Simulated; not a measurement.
Take W in the bcc (W type) structure (space group Im-3m, No. 229; a = 3.1839 Å; relaxed with 0.1 eV smearing) as the base. Axes: x, y, z lie along the cube axes.

(Cell as relaxed with PBE.)

Levels (PAW, earlier PAW set): PBE (420 eV, without spin-orbit coupling); r2SCAN (500 eV, no spin-orbit coupling).

Each level relaxes its own structure.

| base | PBE | r2SCAN |
|---|---|---|
| volume per atom | 16.14 Å³ | 15.92 Å³ |
| lattice parameter a | 3.184 Å | 3.169 Å |
| band gap | zero | zero |

It is then changed as follows: tensor shear ε_xz = +0.39 % (engineering shear γ = 0.0078); the atoms relax in the strained cell.

| quantity | PBE | r2SCAN |
|---|---|---|
| shortest interatomic distance | 2.750 Å | … |
| energy relative to the base (free energy F) | +0.4 meV/atom | … |
| pressure (mean of the normal stresses, compression positive) | 0.0 GPa | … |
| band gap | zero | … |

Problem. Predict the r2SCAN column.

Solution. 
- shortest interatomic distance, r2SCAN: 2.738 Å
- energy relative to the base (free energy F), r2SCAN: +0.5 meV/atom
- pressure (mean of the normal stresses, compression positive), r2SCAN: 0.0 GPa
- band gap, r2SCAN: zero

PBE's shortest interatomic distance lies 0.0126 Å above r2SCAN's (0.5 %); the two agree on the pressure and band gap. Neither level is exact; r2SCAN is the comparison here, not a measurement.

Stability against distortions was not tested. The final runs are not spin-polarised.
